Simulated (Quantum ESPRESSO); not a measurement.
A self-consistent single point of GeSe (Pnma, 8 atoms in the cell) with Quantum ESPRESSO

Computed with PBEsol, PSlibrary PAW (PBE) pseudopotentials (plane waves; Quantum ESPRESSO 7.5).

Input:

```fortran
&CONTROL
    calculation = 'scf'
    prefix = 'pwscf'
    outdir = './work'
    pseudo_dir = './'
    verbosity = 'high'
    tprnfor = .true.
    tstress = .true.
/
&SYSTEM
    ibrav = 8
    celldm(1) = 21.0283261840
    celldm(2) = 0.336458773956
    celldm(3) = 0.414387648996
    nat = 8
    ntyp = 2
    ecutwfc = 30
    ecutrho = 180
    occupations = 'fixed'
    nbnd = 22
    input_dft = 'pbesol'
/
&ELECTRONS
    conv_thr = 1e-10
/
ATOMIC_SPECIES
Ge    72.6300  Ge.pbe-n-kjpaw_psl.1.0.0.UPF
Se    78.9710  Se.pbe-n-kjpaw_psl.1.0.0.UPF
ATOMIC_POSITIONS {alat}
Ge    0.1291000000    0.0841146935    0.0493121302
Ge    0.8709000000    0.2523440805    0.3650755188
Ge    0.3709000000    0.2523440805    0.2565059547
Ge    0.6291000000    0.0841146935    0.1578816943
Se    0.8492800000    0.0841146935    0.2136044014
Se    0.1507200000    0.2523440805    0.2007832476
Se    0.6507200000    0.2523440805    0.0064105769
Se    0.3492800000    0.0841146935    0.4079770721
K_POINTS {automatic}
2 4 3  0 0 0
```

The program printed (abridged):

```
     file Se.pbe-n-kjpaw_psl.1.0.0.UPF: wavefunction(s)  4S renormalized
     G-vector sticks info
     --------------------
     sticks:   dense  smooth     PW     G-vecs:    dense   smooth      PW
     Sum        2135    1429    429                52819    28783    4737

     bravais-lattice index     =            8
     lattice parameter (alat)  =      21.0283  a.u.
     unit-cell volume          =    1296.4411 (a.u.)^3
     number of atoms/cell      =            8
     number of atomic types    =            2
     number of electrons       =        40.00
     number of Kohn-Sham states=           22
     kinetic-energy cutoff     =      30.0000  Ry
     charge density cutoff     =     180.0000  Ry
     scf convergence threshold =      1.0E-10
     mixing beta               =       0.7000
     number of iterations used =            8  plain     mixing
     Exchange-correlation= PBESOL
                           (   1   4  10   8   0   0   0)

     crystal axes: (cart. coord. in units of alat)
               a(1) = (   1.000000   0.000000   0.000000 )
               a(2) = (   0.000000   0.336459   0.000000 )
               a(3) = (   0.000000   0.000000   0.414388 )

     reciprocal axes: (cart. coord. in units 2 pi/alat)
               b(1) = (  1.000000  0.000000  0.000000 )
               b(2) = (  0.000000  2.972132  0.000000 )
               b(3) = (  0.000000  0.000000  2.413199 )

     ./Ge.pbe-n-kjpaw_psl.1.0.0.UPF
     Pseudo is Projector augmented-wave + core cor, Zval =  4.0
     Shape of augmentation charge: PSQ
     Using radial grid of 1207 points,  4 beta functions with:
     Q(r) pseudized with 0 coefficients

     ./Se.pbe-n-kjpaw_psl.1.0.0.UPF
     Pseudo is Projector augmented-wave + core cor, Zval =  6.0
     Shape of augmentation charge: PSQ
     Using radial grid of 1211 points,  4 beta functions with:
     Q(r) pseudized with 0 coefficients

   [... lines left out ...]

     site n.     atom                  positions (cryst. coord.)
         1        Ge     tau(   1) = (  0.1291000  0.2500000  0.1190000  )
         2        Ge     tau(   2) = (  0.8709000  0.7500000  0.8810000  )
         3        Ge     tau(   3) = (  0.3709000  0.7500000  0.6190000  )
         4        Ge     tau(   4) = (  0.6291000  0.2500000  0.3810000  )
         5        Se     tau(   5) = (  0.8492800  0.2500000  0.5154700  )
         6        Se     tau(   6) = (  0.1507200  0.7500000  0.4845300  )
         7        Se     tau(   7) = (  0.6507200  0.7500000  0.0154700  )
         8        Se     tau(   8) = (  0.3492800  0.2500000  0.9845300  )

     number of k points=    12
                       cart. coord. in units 2pi/alat
        k(    1) = (   0.0000000   0.0000000   0.0000000), wk =   0.0833333
        k(    2) = (   0.0000000   0.0000000   0.8043998), wk =   0.1666667
        k(    3) = (   0.0000000   0.7430331   0.0000000), wk =   0.1666667
   [... 9 lines left out ...]

     Dense  grid:    52819 G-vectors     FFT dimensions: (  90,  32,  40)

     Smooth grid:    28783 G-vectors     FFT dimensions: (  80,  30,  32)

     Initial potential from superposition of free atoms

     starting charge      39.9967, renormalised to      40.0000
     Self-consistent Calculation

     iteration #  1     ecut=    30.00 Ry     beta= 0.70
     Davidson diagonalization with overlap

---- Real-time Memory Report at c_bands before calling an iterative solver
           102 MiB given to the printing process from OS
            69 MiB allocation reported by mallinfo(arena+hblkhd)
------------------
     ethr =  1.00E-02,  avg # of iterations =  2.0

     Threshold (ethr) on eigenvalues was too large:
     Diagonalizing with lowered threshold

     Davidson diagonalization with overlap

---- Real-time Memory Report at c_bands before calling an iterative solver
           122 MiB given to the printing process from OS
            88 MiB allocation reported by mallinfo(arena+hblkhd)
------------------
     ethr =  2.74E-04,  avg # of iterations =  2.1

     total energy              =   -1388.49364044 Ry
     estimated scf accuracy    <       0.10314028 Ry

     iteration #  2     ecut=    30.00 Ry     beta= 0.70
     Davidson diagonalization with overlap

   [... lines left out ...]
------------------
     ethr =  1.04E-04,  avg # of iterations =  2.1

     total energy              =   -1388.52170121 Ry
     estimated scf accuracy    <       0.00113432 Ry

   [... 5 blocks of this kind left out ...]

     iteration #  9     ecut=    30.00 Ry     beta= 0.70
     Davidson diagonalization with overlap

---- Real-time Memory Report at c_bands before calling an iterative solver
           130 MiB given to the printing process from OS
            97 MiB allocation reported by mallinfo(arena+hblkhd)
------------------
     ethr =  2.65E-11,  avg # of iterations =  3.7

     total energy              =   -1388.52196648 Ry
     estimated scf accuracy    <          8.7E-09 Ry

     iteration # 10     ecut=    30.00 Ry     beta= 0.70
     Davidson diagonalization with overlap

---- Real-time Memory Report at c_bands before calling an iterative solver
           132 MiB given to the printing process from OS
            98 MiB allocation reported by mallinfo(arena+hblkhd)
------------------
     ethr =  2.19E-11,  avg # of iterations =  2.2
     End of self-consistent calculation

          k = 0.0000 0.0000 0.0000 (  3595 PWs)   bands (ev):

    -9.1648  -8.9091  -7.7483  -7.3433  -2.7846  -2.3674  -0.3275   0.0120
     0.1045   1.4187   1.5369   1.8832   2.3088   2.6011   3.4895   3.6307
     4.0782   4.4887   4.6131   5.5676   6.2757   7.6954

     occupation numbers
     1.0000   1.0000   1.0000   1.0000   1.0000   1.0000   1.0000   1.0000
     1.0000   1.0000   1.0000   1.0000   1.0000   1.0000   1.0000   1.0000
     1.0000   1.0000   1.0000   1.0000   0.0000   0.0000

          k = 0.0000 0.0000 0.8044 (  3591 PWs)   bands (ev):

    -8.7389  -8.5006  -7.9624  -7.6845  -3.3034  -2.5029  -2.2589  -1.4680
     0.9137   2.3669   2.7870   3.0393   3.1067   3.2881   3.5538   3.6824
     3.8281   4.8574   4.9792   5.3704   6.6541   7.0316

     occupation numbers
     1.0000   1.0000   1.0000   1.0000   1.0000   1.0000   1.0000   1.0000
     1.0000   1.0000   1.0000   1.0000   1.0000   1.0000   1.0000   1.0000
     1.0000   1.0000   1.0000   1.0000   0.0000   0.0000

   [... 10 blocks of this kind left out ...]

     highest occupied, lowest unoccupied level (ev):     5.5676    6.2757

!    total energy              =   -1388.52196649 Ry
     estimated scf accuracy    <          1.8E-11 Ry

     The total energy is the sum of the following terms:
     one-electron contribution =      19.16910830 Ry
     hartree contribution      =      10.91576847 Ry
     xc contribution           =     -51.46942467 Ry
     ewald contribution        =    -103.26375103 Ry
     one-center paw contrib.   =   -1263.87366755 Ry
      -> PAW hartree energy AE =      57.49330969 Ry
      -> PAW hartree energy PS =     -57.32817166 Ry
      -> PAW xc energy AE      =   -1310.09531745 Ry
      -> PAW xc energy PS      =      46.05651187 Ry
      -> total E_H with PAW    =      11.08090650 Ry
      -> total E_XC with PAW   =   -1315.50823025 Ry

     convergence has been achieved in  10 iterations

     Forces acting on atoms (cartesian axes, Ry/au):

     atom    1 type  1   force =    -0.01550985    0.00000000   -0.01092354
     atom    2 type  1   force =     0.01550985    0.00000000    0.01092354
     atom    3 type  1   force =     0.01550985   -0.00000000   -0.01092354
     atom    4 type  1   force =    -0.01550985    0.00000000    0.01092354
     atom    5 type  2   force =     0.01259519   -0.00000000   -0.01096441
     atom    6 type  2   force =    -0.01259519   -0.00000000    0.01096441
     atom    7 type  2   force =    -0.01259519    0.00000000   -0.01096441
     atom    8 type  2   force =     0.01259519    0.00000000    0.01096441

     Total force =     0.050546     Total SCF correction =     0.000009

          total   stress  (Ry/bohr**3)                   (kbar)     P=        8.75
   0.00005205   0.00000000   0.00000000            7.66        0.00        0.00
   0.00000000   0.00012877   0.00000000            0.00       18.94        0.00
   0.00000000   0.00000000  -0.00000232            0.00        0.00       -0.34

   JOB DONE.
```

The run converged in 10 iterations.

The starting cell comes from a database of computed structures (which also holds hypothetical and non-ambient phases and stackings), without a prior relaxation at this level. Its lattice was rescaled by a random factor within 2.5 % of one. Another mesh or the band path of this cell gives a smaller gap, so this value is not converged in the mesh.
